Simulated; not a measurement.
## A computed series for CdS: thickness series

The parent structure is CdS in the wurtzite structure (space group P6_3mc, No. 186; a = 4.1962 Å, c = 6.8295 Å). Axes: x lies along a and z along c of the hexagonal cell.

Free-standing slabs (4 atom(s) a layer) normal to the y axis with 15 Å of vacuum; in-plane cell held at bulk.

Calculations: PBE, no SOC.

Notes on the quantities. excess energy per area of both faces: slab less bulk energy over the cell's area: twice a surface energy; layer's space group: with vacuum.

| change | change of the spacing d12 from its bulk value of 1.211 Å | excess energy per area of both faces | band gap | layer's space group |
|---|---|---|---|---|
| base | – | – | 1.11 eV | – |
| 1 layer | – | – | … | Pmn2_1 (No. 31) |
| 2 layers | -21.8 % | 0.62 J/m² | 1.61 eV | Pmc2_1 (No. 26) |
| 3 layers | -20.4 % | … | 1.45 eV | Pmn2_1 (No. 31) |
| 4 layers | -20.1 % | 0.65 J/m² | 1.36 eV | Pmc2_1 (No. 26) |

Task: Complete the table.

Result: 
- 1 layer, band gap: 1.97 eV
- 3 layers, excess energy per area of both faces: 0.64 J/m²

Slab and bulk use different k-meshes, which limits the precision of the excess energy. Stability against distortions was not tested.
